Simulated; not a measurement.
A 54-atom cell of Mg on the W site in bcc W, charge 0, off equilibrium (a step of a relaxation). Calculation: PBE, PAW (plane waves to 420 eV). 4×4×4 shifted k-points, no spin polarisation. The relaxation began from host sites. No random moves were made, so the site's symmetry is held.

```
54
Lattice="9.553 0.000 0.000 0.000 9.553 0.000 0.000 0.000 9.553" Properties=species:S:1:pos:R:3 pbc="T T T"
Mg     0.000     0.000     0.000
W      1.592     1.592     1.592
W      0.000     0.000     3.184
W      1.592     1.592     4.776
W      0.000     0.000     6.369
W      1.592     1.592     7.961
W      0.000     3.184     0.000
W      1.592     4.776     1.592
W      0.000     3.184     3.184
W      1.592     4.776     4.776
W      0.000     3.184     6.369
W      1.592     4.776     7.961
W      0.000     6.369     0.000
W      1.592     7.961     1.592
W      0.000     6.369     3.184
W      1.592     7.961     4.776
W      0.000     6.369     6.369
W      1.592     7.961     7.961
W      3.184     0.000     0.000
W      4.776     1.592     1.592
W      3.184     0.000     3.184
W      4.776     1.592     4.776
W      3.184     0.000     6.369
W      4.776     1.592     7.961
W      3.184     3.184     0.000
W      4.776     4.776     1.592
W      3.184     3.184     3.184
W      4.776     4.776     4.776
W      3.184     3.184     6.369
W      4.776     4.776     7.961
W      3.184     6.369     0.000
W      4.776     7.961     1.592
W      3.184     6.369     3.184
W      4.776     7.961     4.776
W      3.184     6.369     6.369
W      4.776     7.961     7.961
W      6.369     0.000     0.000
W      7.961     1.592     1.592
W      6.369     0.000     3.184
W      7.961     1.592     4.776
W      6.369     0.000     6.369
W      7.961     1.592     7.961
W      6.369     3.184     0.000
W      7.961     4.776     1.592
W      6.369     3.184     3.184
W      7.961     4.776     4.776
W      6.369     3.184     6.369
W      7.961     4.776     7.961
W      6.369     6.369     0.000
W      7.961     7.961     1.592
W      6.369     6.369     3.184
W      7.961     7.961     4.776
W      6.369     6.369     6.369
W      7.961     7.961     7.961
```

Problem. Which atoms (counted from 1) feel the largest forces, and how much energy is released by the end of this relaxation?

Solution. 
| atom | Fx | Fy | Fz | size (eV/Å) |
|---|---|---|---|---|
| W2 | 0.50 | 0.50 | 0.50 | 0.86 |
| W6 | 0.50 | 0.50 | -0.50 | 0.86 |
| W14 | 0.50 | -0.50 | 0.50 | 0.86 |
| W18 | 0.50 | -0.50 | -0.50 | 0.86 |
| W50 | -0.50 | -0.50 | 0.50 | 0.86 |
| W54 | -0.50 | -0.50 | -0.50 | 0.86 |
| W42 | -0.50 | 0.50 | -0.50 | 0.86 |
| W38 | -0.50 | 0.50 | 0.50 | 0.86 |
Relaxation lowers the energy by 0.17 eV.
